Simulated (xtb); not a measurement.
xtb 6.7.1, GFN2-xTB: Hf(OMe)3(NMe2) (C[O][Hf]([O]C)([O]C)[N](C)C), 25 atoms. The geometry is a generated start, not checked to be a minimum at this level.

```
Item                                                                                                            Value
------------------------  -------------------------------------------------------------------------------------------
method                                                                                                       GFN2-xTB
--acc                                                                                                     1 (default)
--etemp (K)                                                                                             300 (default)
detailed input (--input)  none: ANC optimiser, Lindh (1995) Hessian, microcycle=20, maxdispl=1.0, hlow=0.01 (default)
basis functions                                                                                                    61
valence electrons                                                                                                  62
```

```xyz
25

Hf     0.4843    -0.1306    -0.3212
O     -0.8196    -0.3522    -1.6582
C     -2.1463    -0.2807    -1.2428
H     -2.3987     0.7315    -0.8808
H     -2.8038    -0.5077    -2.0926
H     -2.3551    -1.0080    -0.4396
O      1.4561     1.4485    -0.5749
C      0.9281     2.2703    -1.5687
H      0.0155     2.7822    -1.2165
H      1.6632     3.0429    -1.8324
H      0.6870     1.6987    -2.4837
O      1.6429    -1.5968    -0.2354
C      1.2176    -2.6405    -1.0585
H      1.0519    -2.2948    -2.0950
H      1.9869    -3.4252    -1.0781
H      0.2826    -3.0917    -0.6752
N     -0.4628     0.0113     1.4238
C     -0.5323     1.4193     1.7969
C      0.3011    -0.7168     2.4316
H     -1.0736     1.5346     2.7475
H      0.4716     1.8669     1.9219
H     -1.0810     1.9749     1.0274
H      1.3305    -0.3246     2.5363
H     -0.1943    -0.6371     3.4112
H      0.3482    -1.7743     2.1569
```

Charge 0 and multiplicity 1 are set for this test and not shown to be the ground state.

The structure is relaxed from this start with --opt LEVEL for the levels crude, sloppy, loose, lax, normal, tight, vtight, extreme, once each. Up to the end of the extreme run atoms move by at most 1.7 Å along an axis.

Question: Which level is enough to come within 20 meV of the tightest end point?

Answer: tight: 125 cycles against 153, ending 0.22 meV above.

```csv
level,cycles,energy above the extreme run (meV),gradient norm (eV/Å)
crude,1,170,0.14
sloppy,1,170,0.14
loose,1,170,0.14
lax,52,75,0.093
normal,58,73,0.023
tight,125,0.22,0.011
vtight,150,under 0.01,0.0035
extreme,153,—,0.0018
```
